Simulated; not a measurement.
## Response to strain in MgSe

The parent structure is MgSe in the rock salt structure (space group Fm-3m, No. 225).

```
MgSe
1.0
    0.00000     2.73608     2.73608
    2.73608     0.00000     2.73608
    2.73608     2.73608     0.00000
Se Mg
1 1
Cartesian
  0.00000   0.00000   0.00000
  2.73608   2.73608   2.73608
```

Cartesian axes are those of the cell as printed.

Strains are applied to the cell and any free atomic positions relax.

Level of theory: r2SCAN, PAW, cutoff 500 eV, without spin-orbit coupling.

Candidates:
(a) isotropic strain +1.44 %
(b) tensor shear ε_xy = −1.51 %
(c) isotropic strain −1.91 %
(d) uniaxial strain ε_zz = −1.50 %

Base values:

The band gap comes out as 2.48 eV.

Task: Order them by band gap, lowest first.

Result: (b) tensor shear ε_xy = −1.51 % (2.30 eV), (a) isotropic strain +1.44 % (2.40 eV), (d) uniaxial strain ε_zz = −1.50 % (2.43 eV), (c) isotropic strain −1.91 % (2.58 eV)

Whether these cells are dynamically stable was not tested.
